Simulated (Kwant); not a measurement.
Device: Ge/Si0.2Ge0.8 stack with 1 barrier. One parabolic valley. Leads of mass 0.12 mₑ with the band edge at 0; grid 0.1 nm; bias 0 V, dropping linearly over the stack.

```json
[
 {"layer": "1", "thickness (nm)": "2.6", "band offset (eV)": "0.12", "mass (mₑ)": "0.14"}
]
```

Constants are typed, rounded textbook-type inputs, not results; the design itself was drawn at random and stands for no fabricated device.

Model: one-band effective-mass tight-binding model in one dimension, coherent, no space charge (Kwant).

Sweep values stay those of the base run.

The thickness of the first barrier was swept, all else fixed.

```
thickness of the first barrier (nm)  mean transmission over the sweep  transmission at E = 134.6 meV  transmission at E = 180.0 meV  transmission at E = 43.75 meV
-----------------------------------  --------------------------------  -----------------------------  -----------------------------  -----------------------------
1.6                                                              0.62                           0.77                           0.83                           0.51
2.1                                                              0.50                           0.67                           0.76                           0.34
2.6                                                              0.40                           0.58                           0.72                           0.22
3.1                                                              0.33                           0.51                           0.69                           0.13
3.6                                                              0.28                           0.45                           0.69                          0.082
```

From the first row to the last the mean transmission over the sweep goes from 0.62 to 0.28. From the first row to the last the transmission at E = 134.6 meV goes from 0.77 to 0.45.
